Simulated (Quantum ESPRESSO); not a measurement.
A self-consistent single point of In2HgTe4 (I-4, 7 atoms in the cell) with Quantum ESPRESSO

Method: PBEsol, GBRV 1.5 ultrasoft (PBESOL) pseudopotentials (plane waves; Quantum ESPRESSO).

The input file:

```fortran
&CONTROL
   calculation = 'scf'
   prefix = 'run'
   outdir = './tmp/'
   pseudo_dir = './'
   tprnfor = .true.
   tstress = .true.
/
&SYSTEM
   ibrav = 0
   nat = 7
   ntyp = 3
   ecutwfc = 40
   ecutrho = 200
   occupations = 'smearing'
   smearing = 'cold'
   degauss = 0.0036749
/
&ELECTRONS
   conv_thr = 1.0e-11
/
ATOMIC_SPECIES
In   114.8180  in_pbesol_v1.4.uspp.F.UPF
Hg   200.5920  hg_pbesol_v1.uspp.F.UPF
Te   127.6000  te_pbesol_v1.uspp.F.UPF
ATOMIC_POSITIONS {alat}
In    0.000000000    0.408292291    0.408226288
Hg    0.000000000    0.000000000    0.000000000
Te    0.220477837    0.187814454    0.220442196
Te    0.187814454    0.596106745   -0.220442196
Te    0.187814454    0.220477837    1.036894772
Te    0.220477837   -0.187814454    0.596010381
In    0.000000000    0.000000000    0.816452577
K_POINTS {automatic}
3 3 3  0 0 0
CELL_PARAMETERS {angstrom}
  -3.093000000     3.093000000     6.185000000
   3.093000000    -3.093000000     6.185000000
   3.093000000     3.093000000    -6.185000000
```

The program printed (abridged):

```
     Message from routine setup:
     using ibrav=0 with symmetry is DISCOURAGED, use correct ibrav instead
     G-vector sticks info
     --------------------
     sticks:   dense  smooth     PW     G-vecs:    dense   smooth      PW
     Sum        3081    2463    693                76425    54619    8241

     bravais-lattice index     =            0
     lattice parameter (alat)  =      14.3155  a.u.
     unit-cell volume          =    1597.1884 (a.u.)^3
     number of atoms/cell      =            7
     number of atomic types    =            3
     number of electrons       =        62.00
     number of Kohn-Sham states=           37
     kinetic-energy cutoff     =      40.0000  Ry
     charge density cutoff     =     200.0000  Ry
     scf convergence threshold =      1.0E-11
     mixing beta               =       0.7000
     number of iterations used =            8  plain     mixing
     Exchange-correlation= SLA  PW   PSX  PSC
                           (   1   4  10   8   0   0   0)

     crystal axes: (cart. coord. in units of alat)
               a(1) = (  -0.408292   0.408292   0.816453 )
               a(2) = (   0.408292  -0.408292   0.816453 )
               a(3) = (   0.408292   0.408292  -0.816453 )

     reciprocal axes: (cart. coord. in units 2 pi/alat)
               b(1) = (  0.000000  1.224613  0.612405 )
               b(2) = (  1.224613  0.000000  0.612405 )
               b(3) = (  1.224613  1.224613  0.000000 )

     ./in_pbesol_v1.4.uspp.F.UPF
     Pseudo is Ultrasoft + core correction, Zval = 13.0
     Using radial grid of  889 points,  6 beta functions with:
     Q(r) pseudized with  6 coefficients,  rinner =    1.400   1.400   1.400
                                                       1.400   1.400

     ./hg_pbesol_v1.uspp.F.UPF
     Pseudo is Ultrasoft + core correction, Zval = 12.0
     Using radial grid of  985 points,  6 beta functions with:
     Q(r) pseudized with  8 coefficients,  rinner =    2.000   2.000   2.000
                                                       2.000   2.000

     ./te_pbesol_v1.uspp.F.UPF
     Pseudo is Ultrasoft + core correction, Zval =  6.0
     Using radial grid of  891 points,  5 beta functions with:
     Q(r) pseudized with  6 coefficients,  rinner =    1.800   1.800   1.800
                                                       1.800   1.800

     atomic species   valence    mass     pseudopotential
     In               13.00   114.81800     In( 1.00)
     Hg               12.00   200.59200     Hg( 1.00)
     Te                6.00   127.60000     Te( 1.00)

      4 Sym. Ops. (no inversion) found

   Cartesian axes

     site n.     atom                  positions (alat units)
         1        In     tau(   1) = (   0.0000000   0.4082923   0.4082263  )
         2        Hg     tau(   2) = (   0.0000000   0.0000000   0.0000000  )
         3        Te     tau(   3) = (   0.2204778   0.1878145   0.2204422  )
         4        Te     tau(   4) = (   0.1878145   0.5961067  -0.2204422  )
         5        Te     tau(   5) = (   0.1878145   0.2204778   1.0368948  )
         6        Te     tau(   6) = (   0.2204778  -0.1878145   0.5960104  )
         7        In     tau(   7) = (   0.0000000   0.0000000   0.8164526  )

     number of k points=     6  Marzari-Vanderbilt smearing, width (Ry)=  0.0037
                       cart. coord. in units 2pi/alat
        k(    1) = (   0.0000000   0.0000000   0.0000000), wk =   0.0740741
        k(    2) = (   0.4082043   0.4082043   0.0000000), wk =   0.2962963
        k(    3) = (   0.4082043   0.0000000   0.2041351), wk =   0.5925926
        k(    4) = (   0.8164086   0.4082043   0.2041351), wk =   0.5925926
        k(    5) = (  -0.0000000  -0.0000000   0.4082703), wk =   0.1481481
        k(    6) = (  -0.0000000   0.8164086  -0.0000000), wk =   0.2962963

     Dense  grid:    76425 G-vectors     FFT dimensions: (  72,  72,  72)

     Smooth grid:    54619 G-vectors     FFT dimensions: (  60,  60,  60)

     Initial potential from superposition of free atoms

     starting charge      58.9991, renormalised to      62.0000

     Self-consistent Calculation

     iteration #  1     ecut=    40.00 Ry     beta= 0.70
     Davidson diagonalization with overlap
     ethr =  1.00E-02,  avg # of iterations =  3.0

     total energy              =    -476.66496424 Ry
     estimated scf accuracy    <       5.02914712 Ry

     iteration #  2     ecut=    40.00 Ry     beta= 0.70
     Davidson diagonalization with overlap
     ethr =  8.11E-03,  avg # of iterations =  3.2

     total energy              =    -477.93313474 Ry
     estimated scf accuracy    <      10.04150092 Ry

     iteration #  3     ecut=    40.00 Ry     beta= 0.70
     Davidson diagonalization with overlap
     ethr =  8.11E-03,  avg # of iterations =  2.2

     total energy              =    -479.71655490 Ry
     estimated scf accuracy    <       0.11853901 Ry

   [... 9 blocks of this kind left out ...]

     iteration # 13     ecut=    40.00 Ry     beta= 0.70
     Davidson diagonalization with overlap
     ethr =  2.70E-13,  avg # of iterations =  4.8

     total energy              =    -479.74461658 Ry
     estimated scf accuracy    <          1.1E-11 Ry

     iteration # 14     ecut=    40.00 Ry     beta= 0.70
     Davidson diagonalization with overlap
     ethr =  1.00E-13,  avg # of iterations =  1.8

     End of self-consistent calculation

          k = 0.0000 0.0000 0.0000 (  6827 PWs)   bands (ev):

    -8.8407  -8.8212  -8.8212  -8.7312  -8.7157  -8.7157  -8.6719  -8.6570
    -8.6392  -8.6381  -6.1891  -4.7529  -4.7529  -4.7400  -1.1463  -1.0043
    -0.9864  -0.9864  -0.9562  -0.2095   0.1334   1.8599   2.4225   2.8194
     2.8194   3.3043   3.7577   3.7577   5.6130   5.7987   5.7987   6.4465
     7.4466   8.0049   9.2603   9.5907   9.5908

          k = 0.4082 0.4082 0.0000 (  6842 PWs)   bands (ev):

    -8.8548  -8.8128  -8.7985  -8.7479  -8.7369  -8.7151  -8.6686  -8.6513
    -8.6410  -8.6375  -5.6791  -5.0744  -5.0129  -4.8140  -1.1884  -1.0274
    -1.0203  -0.9986  -0.9278  -0.0876   0.1455   1.1433   2.4206   2.9729
     3.5012   3.8726   4.0735   4.2988   4.4908   4.9474   5.4886   7.6532
     7.6975   8.0595   9.4491   9.6894   9.9080

   [... 4 blocks of this kind left out ...]

     the Fermi energy is     6.0848 ev

!    total energy              =    -479.74461658 Ry
     estimated scf accuracy    <          2.5E-12 Ry
     smearing contrib. (-TS)   =       0.00000000 Ry
     internal energy E=F+TS    =    -479.74461658 Ry

     The total energy is F=E-TS. E is the sum of the following terms:
     one-electron contribution =    -175.37640507 Ry
     hartree contribution      =     126.54592010 Ry
     xc contribution           =    -171.05440721 Ry
     ewald contribution        =    -259.85972441 Ry

     convergence has been achieved in  14 iterations

     Forces acting on atoms (cartesian axes, Ry/au):

     atom    1 type  1   force =    -0.00000000   -0.00000000    0.00000000
     atom    2 type  2   force =     0.00000000    0.00000000    0.00000000
     atom    3 type  3   force =     0.01582069   -0.00934259    0.01432843
     atom    4 type  3   force =    -0.00934259   -0.01582069   -0.01432843
     atom    5 type  3   force =    -0.01582069    0.00934259    0.01432843
     atom    6 type  3   force =     0.00934259    0.01582069   -0.01432843
     atom    7 type  1   force =     0.00000000    0.00000000    0.00000000

     Total force =     0.046600     Total SCF correction =     0.000002

          total   stress  (Ry/bohr**3)                   (kbar)     P=       23.68
   0.00016608   0.00000000   0.00000000           24.43        0.00        0.00
   0.00000000   0.00016608   0.00000000            0.00       24.43        0.00
  -0.00000000   0.00000000   0.00015077           -0.00        0.00       22.18

   JOB DONE.
```

The run converged in 14 iterations.

The starting cell comes from a database of published, mostly measured structures (it also holds non-ambient and calculated ones), without a prior relaxation at this level.

Cost on one core of a shared machine: roughly 60 s.
